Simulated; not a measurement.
Amorphous alumina (Al48O72), 120 atoms at 3.29 g/cm³, one PBE-relaxed geometry, zone centre. Methods: PBE, scalar-relativistic without spin-orbit coupling; r2SCAN, scalar-relativistic without spin-orbit coupling; HSE06, scalar-relativistic without spin-orbit coupling. Plane waves to 420 eV (r2SCAN 500 eV); exact exchange is cut at the cell's faces. At PBE the levels at the filled edge of the gap are localised (band-tail or defect states), and the nearest spread-out levels lie 4.1 eV apart at the zone centre. All rungs ran without spin polarisation.

Preparation: random packing, a CHGNet melt and quench, and a DFT relaxation. O atoms were pushed apart under 1.9 Å during the dynamics, to hinder bonds among them. The hot cell started wider than the set density and was brought back towards it in steps. It is the lowest in DFT energy of 8 quenches. It is a model cell: composition and starting density were chosen by hand, and all elements were melted together. No dispersion term was used. Its density started from a set value of 3.32 and ended at 3.29 g/cm³. The simulated quench (nominally 140 K/ps over its main leg) is rapid and tends to freeze in more defects than a deposited or slowly cooled glass has. A cell of this size samples the disorder only roughly. Volume and shape were free in the relaxation.

The relaxation ran on the zone centre alone. At PBE the level gap is 3.61 eV on a 2×2×2 Γ-centred mesh, and the spacing at the zone centre alone 3.61 eV.

### Question
What zone-centre spacing does r2SCAN give, roughly?

### Answer
4.29 eV (+0.68 eV against PBE).

### Question
What zone-centre spacing does HSE06 give, roughly?

### Answer
5.34 eV (+1.73 eV against PBE).

The highest filled and the lowest empty state spread over these numbers of atoms (participation numbers): PBE: 3.7 and 90.2; r2SCAN: 3.7 and 84.7; HSE06: 3.7 and 86.8.
